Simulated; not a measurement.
**HfO2: element substitutions**

The reference is HfO₂ (space group P4_2/nmc, No. 137; a = 3.567 Å, c = 5.166 Å).

Each row replaces one element on all its sites; cell and atoms are relaxed.

Method: PBEsol, no spin-orbit coupling.

Before the change:

- Shortest interatomic distance: 2.061 Å

### Question
The aim is a shortest interatomic distance between 1.795 Å and 1.910 Å. Which of these changes reaches it?
(A) Hf → Al
(B) O → Cl
(C) O → S

### Answer
A, Hf → Al. It gives 1.851 Å; O → S gives 2.514 Å; O → Cl gives 2.679 Å. Changes not listed may reach it too

Other magnetic orders, which the real material may have, were not ruled out. Whether these cells are dynamically stable was not tested. As relaxed here, AlO2, HfS2 and HfCl2 are hypothetical phases, not in the database extracts checked. Spin-polarised in the final run: HfCl2; the other runs are not. HfCl2 (to Fm-3m) changed shape or symmetry markedly on relaxing and may have left the parent's structure type. This is not the structure that HfO2 has at room temperature and ambient pressure.
